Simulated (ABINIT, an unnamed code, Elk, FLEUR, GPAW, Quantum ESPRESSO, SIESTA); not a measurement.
# Code comparison for Li₂O (Fm-3m, 3 atoms in the cell)

Self-consistent single point.

```xyz
3
Lattice="0.0000 2.2808 2.2808 2.2808 0.0000 2.2808 2.2808 2.2808 0.0000" Properties=species:S:1:pos:R:3 pbc="T T T"
Li     3.4212     3.4212     3.4212
Li     1.1404     1.1404     1.1404
O      0.0000     0.0000     0.0000
```

Shared settings, as the unnamed code writes them: kpoints.mp_grid.grid = 4 4 4; scf.occupations.method = fermi_dirac; scf.occupations.width = 0.02 eV. Potentials and cutoffs stand in the table.

| code | model | gap on the mesh (eV) | cutoff |
|---|---|---|---|
| unnamed code | PBE, PAW files | 5.063 | default |
| Elk | PBE, all-electron FP-LAPW, Elk's shipped species files, APW+lo basis with extra local orbitals | 5.057 | rgkmax 7.5 |
| Quantum ESPRESSO | PBE, PseudoDojo standard norm-conserving (PBE) pseudopotentials | 5.079 | 85 Ry |
| GPAW | PBE, GPAW PAW datasets PBE (gpaw-data 1.0.1) | 5.041 | 900 eV |
| ABINIT | PBE, norm-conserving pseudopotentials (PseudoDojo nc-sr-05 PBE standard) | 5.079 | 1143 eV |
| FLEUR | PBE, all-electron FLAPW (FLEUR), scalar-relativistic valence | 5.085 | Kmax 4.6 1/bohr |
| SIESTA | GGA PBE, numerical atomic orbitals TZP, PseudoDojo PBE standard norm-conserving potentials (rewritten from UPF to PSML) | 5.180 | grid 300 Ry |

Gaps are read on the mesh.

The spread over the programs that give each value: gap on the mesh within 0.139 eV.

SIESTA uses small atom-centred bases, whose incompleteness enters pressures, forces and empty levels differently from a plane-wave cutoff. Elk and FLEUR treat all electrons, but the usual bases taken here (sphere radii, linearisation, local orbitals, empty states) were not tested for convergence, so the values are no reference for the others.

On the base mesh (6 6 6) the same programs gave: the unnamed code pressure 3.26 GPa without the Pulay correction, as Quantum ESPRESSO and ABINIT print it (3.56 GPa with it), gap on the mesh 5.066 eV; Quantum ESPRESSO pressure 3.40 GPa, gap on the mesh 5.082 eV; ABINIT pressure 3.40 GPa, gap on the mesh 5.082 eV; GPAW gap on the mesh 5.044 eV; Elk gap on the mesh 5.060 eV; FLEUR gap on the mesh 5.088 eV; SIESTA pressure 2.68 GPa, gap on the mesh 5.183 eV.

The starting cell comes from a database of computed structures (which also holds hypothetical and non-ambient phases and stackings), without a prior relaxation at this level. Its lattice was rescaled by a random factor within 2.5 % of one.

Left out of this page: CP2K (on another mesh).

Keys are those of the unnamed code.
